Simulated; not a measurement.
Subject: the energy of the reaction as written. Reaction: Mg (hcp) + 24 LiNbO3 (R3c) → cell A + Li (bcc). Negative: the products are lower in energy.

Cell A: a cell of composition Li23MgNb24O72, 4.53 g/cm³, strained in plane, with a, b and their angle held at those of LiNbO3 (R3c); metallic (partly filled levels) with PBE; spin state with PBE: no moments, k-point mesh 3×3×2.
```yaml
crystal:
  lattice:
    - [10.37967, -0.00002, -0.02319]
    - [-5.18985, 8.98908, -0.00395]
    - [-0.03133, -0.02425, 14.02381]
  atoms:
    - { symbol: Li, position: [0.33302, 0.16880, 0.05319] }
    - { symbol: Li, position: [0.00018, 0.00109, 0.21994] }
    - { symbol: Li, position: [0.16772, 0.33468, 0.38674] }
    - { symbol: Li, position: [0.33569, 0.16984, 0.55465] }
    - { symbol: Li, position: [0.00059, 0.00025, 0.72066] }
    - { symbol: Li, position: [0.16874, 0.33313, 0.88694] }
    - { symbol: Nb, position: [0.00235, 0.99869, 0.00357] }
    - { symbol: Nb, position: [0.16970, 0.33663, 0.16938] }
    - { symbol: Nb, position: [0.33465, 0.16610, 0.33482] }
    - { symbol: Nb, position: [0.00120, 0.99924, 0.49931] }
    - { symbol: Nb, position: [0.16005, 0.33177, 0.66757] }
    - { symbol: Nb, position: [0.33010, 0.16404, 0.83495] }
    - { symbol: O, position: [0.18600, 0.49545, 0.27139] }
    - { symbol: O, position: [0.30818, 0.31199, 0.26994] }
    - { symbol: O, position: [0.00325, 0.18961, 0.27060] }
    - { symbol: O, position: [0.01830, 0.35704, 0.10411] }
    - { symbol: O, position: [0.14012, 0.16387, 0.10236] }
    - { symbol: O, position: [0.33781, 0.48193, 0.10448] }
    - { symbol: O, position: [0.01745, 0.16217, 0.60337] }
    - { symbol: O, position: [0.14254, 0.48178, 0.60428] }
    - { symbol: O, position: [0.33704, 0.35885, 0.60873] }
    - { symbol: O, position: [0.35103, 0.02293, 0.43619] }
    - { symbol: O, position: [0.47505, 0.32947, 0.43760] }
    - { symbol: O, position: [0.17051, 0.14797, 0.43743] }
    - { symbol: O, position: [0.35150, 0.32830, 0.93817] }
    - { symbol: O, position: [0.47691, 0.14769, 0.93713] }
    - { symbol: O, position: [0.17198, 0.02328, 0.93772] }
    - { symbol: O, position: [0.18412, 0.18933, 0.77149] }
    - { symbol: O, position: [0.31512, 0.49701, 0.77156] }
    - { symbol: O, position: [0.00568, 0.31566, 0.77108] }
    - { symbol: Li, position: [0.33474, 0.66859, 0.05291] }
    - { symbol: Li, position: [0.00079, 0.49992, 0.22084] }
    - { symbol: Li, position: [0.16803, 0.83374, 0.38521] }
    - { symbol: Li, position: [0.33893, 0.66845, 0.55465] }
    - { symbol: Li, position: [0.00017, 0.50463, 0.71998] }
    - { symbol: Li, position: [0.16622, 0.83109, 0.88714] }
    - { symbol: Nb, position: [0.00443, 0.49931, 0.00384] }
    - { symbol: Nb, position: [0.16947, 0.83642, 0.16837] }
    - { symbol: Nb, position: [0.33641, 0.66792, 0.33537] }
    - { symbol: Nb, position: [0.00123, 0.50195, 0.49941] }
    - { symbol: Nb, position: [0.16720, 0.83399, 0.66649] }
    - { symbol: Nb, position: [0.33443, 0.67021, 0.83461] }
    - { symbol: O, position: [0.18485, 0.99541, 0.26989] }
    - { symbol: O, position: [0.30818, 0.81157, 0.26931] }
    - { symbol: O, position: [0.00323, 0.68895, 0.27000] }
    - { symbol: O, position: [0.01833, 0.85591, 0.10296] }
    - { symbol: O, position: [0.14083, 0.66370, 0.10153] }
    - { symbol: O, position: [0.33772, 0.98166, 0.10366] }
    - { symbol: O, position: [0.01832, 0.66161, 0.60440] }
    - { symbol: O, position: [0.14361, 0.98186, 0.60400] }
    - { symbol: O, position: [0.33643, 0.85597, 0.60391] }
    - { symbol: O, position: [0.35227, 0.52398, 0.43886] }
    - { symbol: O, position: [0.47403, 0.82885, 0.43709] }
    - { symbol: O, position: [0.16941, 0.64782, 0.43631] }
    - { symbol: O, position: [0.35177, 0.82800, 0.93784] }
    - { symbol: O, position: [0.47636, 0.64787, 0.93779] }
    - { symbol: O, position: [0.17059, 0.52214, 0.93693] }
    - { symbol: O, position: [0.18502, 0.69002, 0.77098] }
    - { symbol: O, position: [0.31001, 0.99555, 0.77069] }
    - { symbol: O, position: [0.00518, 0.81554, 0.77061] }
    - { symbol: Li, position: [0.83401, 0.16665, 0.05627] }
    - { symbol: Li, position: [0.50087, 0.99966, 0.21946] }
    - { symbol: Li, position: [0.66671, 0.33377, 0.38603] }
    - { symbol: Li, position: [0.83281, 0.16539, 0.54855] }
    - { symbol: Li, position: [0.50004, 0.00027, 0.71920] }
    - { symbol: Li, position: [0.66742, 0.33534, 0.88718] }
    - { symbol: Nb, position: [0.50105, 0.00136, 0.00075] }
    - { symbol: Nb, position: [0.66674, 0.33389, 0.16715] }
    - { symbol: Nb, position: [0.83388, 0.16697, 0.33344] }
    - { symbol: Nb, position: [0.50079, 0.00318, 0.50146] }
    - { symbol: Nb, position: [0.67240, 0.32810, 0.67095] }
    - { symbol: Nb, position: [0.83793, 0.17222, 0.83983] }
    - { symbol: O, position: [0.68520, 0.49506, 0.27108] }
    - { symbol: O, position: [0.80953, 0.31419, 0.27075] }
    - { symbol: O, position: [0.50409, 0.18992, 0.27105] }
    - { symbol: O, position: [0.51800, 0.35640, 0.10471] }
    - { symbol: O, position: [0.64258, 0.16145, 0.10424] }
    - { symbol: O, position: [0.83561, 0.47967, 0.10389] }
    - { symbol: O, position: [0.51823, 0.16023, 0.60340] }
    - { symbol: O, position: [0.63552, 0.47586, 0.60709] }
    - { symbol: O, position: [0.83803, 0.35584, 0.60308] }
    - { symbol: O, position: [0.85290, 0.02360, 0.43743] }
    - { symbol: O, position: [0.97639, 0.32936, 0.43734] }
    - { symbol: O, position: [0.67099, 0.14739, 0.43723] }
    - { symbol: O, position: [0.85147, 0.32692, 0.93663] }
    - { symbol: O, position: [0.97308, 0.14186, 0.93417] }
    - { symbol: O, position: [0.66919, 0.02244, 0.93695] }
    - { symbol: O, position: [0.68447, 0.19065, 0.76992] }
    - { symbol: O, position: [0.80623, 0.49664, 0.76836] }
    - { symbol: O, position: [0.50017, 0.31663, 0.77151] }
    - { symbol: Li, position: [0.83348, 0.66552, 0.05297] }
    - { symbol: Li, position: [0.50031, 0.49936, 0.21915] }
    - { symbol: Li, position: [0.66677, 0.83553, 0.38626] }
    - { symbol: Li, position: [0.83072, 0.66230, 0.55579] }
    - { symbol: Mg, position: [0.50134, 0.50082, 0.71492] }
    - { symbol: Li, position: [0.66901, 0.83345, 0.88594] }
    - { symbol: Nb, position: [0.50013, 0.50042, 0.00078] }
    - { symbol: Nb, position: [0.66663, 0.83309, 0.16717] }
    - { symbol: Nb, position: [0.83454, 0.66699, 0.33312] }
    - { symbol: Nb, position: [0.50370, 0.50296, 0.50050] }
    - { symbol: Nb, position: [0.67577, 0.84131, 0.66970] }
    - { symbol: Nb, position: [0.83936, 0.67060, 0.83744] }
    - { symbol: O, position: [0.68551, 0.99511, 0.27090] }
    - { symbol: O, position: [0.81017, 0.81422, 0.27076] }
    - { symbol: O, position: [0.50493, 0.69008, 0.27095] }
    - { symbol: O, position: [0.51883, 0.85682, 0.10431] }
    - { symbol: O, position: [0.64306, 0.66169, 0.10455] }
    - { symbol: O, position: [0.83656, 0.98008, 0.10398] }
    - { symbol: O, position: [0.52013, 0.65933, 0.60858] }
    - { symbol: O, position: [0.64219, 0.97808, 0.60157] }
    - { symbol: O, position: [0.83998, 0.85694, 0.60385] }
    - { symbol: O, position: [0.85128, 0.52367, 0.43787] }
    - { symbol: O, position: [0.97792, 0.82905, 0.43626] }
    - { symbol: O, position: [0.67188, 0.64912, 0.43776] }
    - { symbol: O, position: [0.85196, 0.82814, 0.93637] }
    - { symbol: O, position: [0.97175, 0.64141, 0.93488] }
    - { symbol: O, position: [0.66866, 0.52218, 0.93760] }
    - { symbol: O, position: [0.68151, 0.68581, 0.77111] }
    - { symbol: O, position: [0.80466, 0.99457, 0.76937] }
    - { symbol: O, position: [0.50171, 0.81384, 0.77033] }
```

Reference: Li (bcc, Im-3m), 1 atom in the cell, k-point mesh 24×24×24 on the run's own vectors. Conventional cell: a = b = c = 3.4393 Å, α = β = γ = 90.00°.

Reference: Mg (hcp, P6₃/mmc), 2 atoms in the cell, k-point mesh 24×24×12 on the run's own vectors. Conventional cell: a = 3.1952 Å, b = 3.1952 Å, c = 5.1966 Å, α = 90.00°, β = 90.00°, γ = 120.00°.

Reference: LiNbO3 (R3c), 40 atoms in the cell, the relaxed perfect crystal repeated, atoms not moved again; spin state with PBE: run without spin, k-point mesh 3×3×5 on the run's own vectors.

All numbers come from an electronic-structure code, plane waves with PAW, the program's default PAW set, cutoff 420 eV. The structures are at rest with PBE, within the held lattices. Neutral cells; Fermi-Dirac smearing of at most 0.10 eV in the solids, energies taken to zero width. Larger cells are relaxed from a start prepared with the learned potential CHGNet, on a coarser mesh till forces fall under 0.03 eV/Å, which some starts already meet. A dispersion term (D3(BJ), or D4 for r2SCAN) was computed beside these levels and is taken off wherever the name lacks it. Space groups of crystals are read within 0.01 Å. Nuclei at rest; no vibrational terms. No structure search was made; lower ones may exist. The d electrons get no Hubbard U. Values are for these cell sizes.

Question: Give the value at the level PBE.

Answer: 0.11 eV, for Mg (hcp) + 24 LiNbO3 (R3c) → cell A + Li (bcc).
